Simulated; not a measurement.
Base system: InSb in the rock salt structure (space group Fm-3m, No. 225; a = 6.088 Å). Axes: x, y, z lie along the cube axes.

Level of theory: r2SCAN/PAW, spin-orbit coupling left out.

One change was made to it. Under biaxial strain, the cell is relaxed along the plane normal; under the other strains, the whole cell is held fixed. Results:

The energy increases by 50 meV/atom; the pressure (mean of the three normal stresses) goes from zero to 4.7 GPa; the volume per atom shrinks by 1.71 Å³ (28.20 Å³ → 26.49 Å³); the space group becomes I4/mmm (No. 139) (base: Fm-3m (No. 225)).

Task: Which change produced these results?
A) biaxial strain −0.27 %, plane normal [001]
B) biaxial strain −2.26 %, plane normal [110]
C) shear ε_xy = −0.80 %
D) strain (xx, yy, zz, yz, xz, xy) = (−0.45, −2.77, +0.09, −0.80, −1.71, −0.70) %
E) biaxial strain −4.25 %, plane normal [001]

Result: E, biaxial strain −4.25 %, plane normal [001]. For comparison, the energy relative to the base in the other runs: biaxial strain −0.27 %, plane normal [001] gives +0.2 meV/atom; biaxial strain −2.26 %, plane normal [110] gives +6.6 meV/atom; strain (xx, yy, zz, yz, xz, xy) = (−0.45, −2.77, +0.09, −0.80, −1.71, −0.70) % gives +11 meV/atom; shear ε_xy = −0.80 % gives +0.2 meV/atom.

Relaxations keep the symmetry of their start, so a distortion to a lower symmetry or another phase is not found. At zero pressure the stable phase of InSb is zinc blende, so the rock salt base is a hypothetical cell.
